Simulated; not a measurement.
## In(As,Sb): In$_{2}$AsSb

A 32-atom cell of In(As,Sb) started in the zinc blende structure, site fractions As 0.500, Sb 0.500, short-range order 0.00 in the first shell of the mixed sites (0 is random, a negative value favours unlike neighbours), space group C2 at the end.

The mixing enthalpy is taken against the end members in the zinc blende type, relaxed in the same cell and mesh.

Computed with PBE (plane waves to 420 eV, PAW). Scalar-relativistic, without spin–orbit coupling; with elements this heavy it can move edges by tenths of an eV. Its k-point mesh 3×3×3, Fermi–Dirac width 0.01 eV.

The volume per atom is 32.87 Å³. The In–Sb bonds is 2.851 Å on average, from 2.824 to 2.882 (32), the As–In bonds comes out as 2.702 Å on average, from 2.671 to 2.735 (32) and the mixing enthalpy per site of the mixed sublattice is 26 meV. The departure of the mean lattice parameter from Vegard's line is under 0.15 %, inside the noise of the relaxations and the PBE gap over the mesh and listed points off it is closed or nearly so.

```yaml
crystal:
  lattice:
    - [-6.40636, 6.40596, 6.40711]
    - [6.40636, -6.40620, 6.40735]
    - [6.40636, 6.40620, -6.40735]
  atoms:
    - { symbol: In, position: [0.01435, 0.24988, 0.76342] }
    - { symbol: In, position: [0.98565, 0.49907, 0.48553] }
    - { symbol: In, position: [0.98617, 0.73721, 0.23597] }
    - { symbol: In, position: [0.23790, 0.00088, 0.75038] }
    - { symbol: In, position: [0.01383, 0.99980, 0.00104] }
    - { symbol: In, position: [0.25029, 0.25014, 0.48619] }
    - { symbol: In, position: [0.24888, 0.49979, 0.25060] }
    - { symbol: In, position: [0.49940, 0.75093, 0.73635] }
    - { symbol: In, position: [0.23690, 0.73604, 0.99962] }
    - { symbol: In, position: [0.50060, 0.98694, 0.50153] }
    - { symbol: In, position: [0.50119, 0.26311, 0.26466] }
    - { symbol: In, position: [0.76310, 0.51272, 0.74913] }
    - { symbol: In, position: [0.49881, 0.51347, 0.01193] }
    - { symbol: In, position: [0.75112, 0.75172, 0.50091] }
    - { symbol: In, position: [0.74971, 0.98590, 0.24986] }
    - { symbol: In, position: [0.76210, 0.26248, 0.01299] }
    - { symbol: As, position: [0.24977, 0.49990, 0.00711] }
    - { symbol: Sb, position: [0.24386, 0.74633, 0.74706] }
    - { symbol: Sb, position: [0.24364, 0.99382, 0.49346] }
    - { symbol: Sb, position: [0.50000, 0.25610, 0.00610] }
    - { symbol: As, position: [0.24981, 0.25329, 0.24557] }
    - { symbol: Sb, position: [0.50328, 0.50276, 0.75048] }
    - { symbol: As, position: [0.50000, 0.74221, 0.49221] }
    - { symbol: Sb, position: [0.75636, 0.99981, 0.00018] }
    - { symbol: Sb, position: [0.49672, 0.99719, 0.24948] }
    - { symbol: Sb, position: [0.75614, 0.25321, 0.75247] }
    - { symbol: As, position: [0.75023, 0.50734, 0.50012] }
    - { symbol: As, position: [0.00000, 0.75023, 0.00023] }
    - { symbol: As, position: [0.75019, 0.74576, 0.25348] }
    - { symbol: As, position: [0.99588, 0.99663, 0.75060] }
    - { symbol: Sb, position: [0.00000, 0.25061, 0.50061] }
    - { symbol: As, position: [0.00412, 0.50473, 0.25076] }
```
